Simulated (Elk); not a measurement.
## Several settings converged on Co (P-3m1, 2 atoms in the cell)

```
Co
1.0
    1.26127    -2.18459     0.00000
    1.26127     2.18459     0.00000
    0.00000     0.00000     4.09035
Co
2
Direct
  0.33333   0.66667   0.26222
  0.66667   0.33333   0.75000
```
Moments meant for the start (each program seeds them in its own way; μB, in the order of the atoms Co Co): 2.0 2.0.

Base method: LDA (PW92), all-electron FP-LAPW, Elk's shipped species files, APW+lo basis with extra local orbitals run with Elk.

Base settings: xctype = 3; spinpol = true; rgkmax = 7.5; stype = 3; swidth = 0.00367493 Ha; ngridk = 7 7 4; reducebf = 0.7; gmaxvr = 14 1/bohr; nxlo = 2; lorbcnd = true.

Core times come from one kind of shared machine, to one figure; runs under 30 s give none.

**Shifted k-point meshes**

In this ladder: vkloff = 0.5 0.5 0.5.

Only quantities that move along the ladder and can be compared are tabulated.

```tsv
ngridk	free energy less the last step's (meV/atom)	net moment (μB/atom)	core time / last (rough)
3 3 2	-20.25	1.437	–
4 4 3	6.12	1.583	0.2
6 6 3	13.16	1.599	0.4
7 7 4	-1.82	1.586	0.4
9 9 5	0.00	1.599	1
```

Coarsest ngridk that holds the free energy within 5 meV/atom of the last step, with all finer ones: 7 7 4, at about 0.4 of the last step's time; the step before is off by 13 meV/atom.

Coarsest ngridk that holds the net moment within 0.05 μB/atom of the last step, with all finer ones: 4 4 3, at about 0.2 of the last step's time; the step before is off by 0.16 μB/atom.

**The k-point mesh at a smearing width of 0.3 eV**

In this ladder: swidth = 0.0110248 Ha.

Only quantities that move along the ladder and can be compared are tabulated.

At this width the smearing has changed the magnetic state: the net moment ends at 1.24 against 1.59 μB/atom in the base run.

```csv
ngridk,free energy less the last step's (meV/atom),net moment (μB/atom),core time / last (rough)
5 5 3,16.99,1.379,–
8 8 4,-0.12,1.249,0.3
11 11 6,-0.78,1.231,0.8
13 13 7,0.00,1.235,1
```

Coarsest ngridk that holds the free energy within 5 meV/atom of the last step, with all finer ones: 8 8 4, at about 0.3 of the last step's time; the step before is off by 17 meV/atom.

Coarsest ngridk that holds the net moment within 0.01 μB/atom of the last step, with all finer ones: 11 11 6; the step before is off by 0.014 μB/atom.

On the base run: the starting cell has typed, rounded lattice constants, without a prior relaxation at this level. Its lattice was rescaled by up to half a per cent. One atom was moved a little off its site on purpose. The magnetic order is the one reached from the typed start; others were not searched systematically. Values depend on the basis (sphere radii, cutoffs, local orbitals), which need not be converged. Without a gap this mesh is coarse (it stands for a supercell whose shortest vector is 16 Å).
